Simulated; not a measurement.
The parent structure is CdSe in the wurtzite structure (space group P6_3mc, No. 186; a = 4.340 Å, c = 7.079 Å).

Method: DFT with r2SCAN, PAW potentials and a 500 eV plane-wave cutoff, spin-orbit coupling left out.

One change was made to it. Results:

```csv
quantity,base,after
band gap,1.10 eV,zero
volume per atom,28.87 Å³,20.11 Å³
```

Q: Name the change that was made.
(A) Se → Ge
(B) Se → As
(C) Cd → Cu

A: C, Cd → Cu. For comparison, the volume per atom in the other runs: Se → Ge gives 26.46 Å³; Se → As gives 26.66 Å³.

Stability against distortions was not tested. As relaxed here, CuSe, CdGe and CdAs are hypothetical phases, not in the database extracts checked. The final runs are not spin-polarised. CdGe (to P6_3/mmc) and CdAs changed shape or symmetry markedly on relaxing and may have left the parent's structure type.
